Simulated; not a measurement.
A structure of PtSe2 on PtSe2 (PtSe2 octahedral (1T); facing Se atop Se, which symmetry holds and which is mostly a maximum against sliding) off equilibrium:

```
CELL_PARAMETERS angstrom
      3.70615     0.00000     0.00000
     -1.85307     3.20962     0.00000
      0.00000     0.00000    26.54000
ATOMIC_POSITIONS crystal
  Se 0.66666 0.33333 0.33911
  Pt 0.00000 0.00000 0.38847
  Se 0.33333 0.66667 0.43783
  Se 0.33333 0.66667 0.56217
  Pt 0.00000 0.00000 0.61153
  Se 0.66666 0.33333 0.66089
```

The numbers are results of PBE+D3(BJ) (plane waves to 420 eV, PAW), not measurements. Spin–orbit coupling is left out. Its k-point mesh 9×9×1, Fermi–Dirac width 0.01 eV. A dipole correction is on.

Question: What forces act on the atoms (eV/Å, in the order given)?

Answer: 
```csv
atom,Fx,Fy,Fz
Se1,0.000,0.000,-0.203
Pt2,0.000,0.000,0.023
Se3,0.000,0.000,-0.032
Se4,0.000,0.000,0.032
Pt5,0.000,0.000,-0.023
Se6,0.000,0.000,0.203
```
